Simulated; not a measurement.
Band offset of AlAs/MgSe (10-10) on MgSe by the potential line-up, from a (10-10) superlattice of 4 layers of AlAs and 4 of MgSe (both in the wurtzite type), in-plane lattice that of MgSe; the cell holds Al8As8Mg8Se8 (AlAs and MgSe held in this type, which need not be the stable form). Offsets are the edge of MgSe less that of AlAs.

Methods: PBE (plane waves to 420 eV, PAW); HSE06 (plane waves to 420 eV, PAW). Geometries and values that name no level are of the first. No spin–orbit coupling; PBE gaps are too small against experiment. Its k-point mesh 6×4×1, Fermi–Dirac width 0.01 eV. HSE06 ran on meshes of its own (5×3×3); its edges and gaps are taken over the mesh and over extra points off it, mostly where PBE has its edges.

```
quantity (eV)                                         AlAs    MgSe
---------------------------------------------------  -----  ------
valence edge over the bulk's mean potential (HSE06)  0.642  -0.333
conduction edge over the same (HSE06)                2.401   3.187
```

In the superlattice the mean electrostatic potential energy in MgSe lies -0.763 eV against that in AlAs (PBE).

Problem. Work out the offsets.

Solution. Valence: -0.333 − (0.642) + (-0.763) = -1.74 eV. Conduction: 3.187 − (2.401) + (-0.763) = +0.02 eV.
